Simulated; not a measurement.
Take PbTiO₃ in the cubic perovskite structure (space group Pm-3m, No. 221; a = 3.9355 Å) as the base. Axes: x, y, z lie along the cube axes.

The change: strain tensor (xx, yy, zz, yz, xz, xy) = (+0.65, −1.74, +0.44, +0.25, −0.34, +0.67) %; the atoms relax in the strained cell.

Levels (PAW, earlier PAW set): r2SCAN (500 eV, spin-orbit coupling left out); HSE06 (420 eV, no SOC).

The geometry is relaxed with r2SCAN.

| Quantity | Value |
|---|---|
| r2SCAN band gap | 1.81 eV |

Question: How does going to HSE06 change the band gap?

Answer: The band gap goes up by 0.81 eV to 2.62 eV.

Single points use the geometry relaxed with r2SCAN. HSE06 gaps are upper bounds (no full band path). With Pb present, leaving out spin-orbit coupling can change the band edges. Whether these cells are dynamically stable was not tested. All final runs are without spin polarisation. Many cubic perovskites are stable only at high temperature; tilts and polar distortions were not tested. This is not the structure that PbTiO3 has at room temperature and ambient pressure.
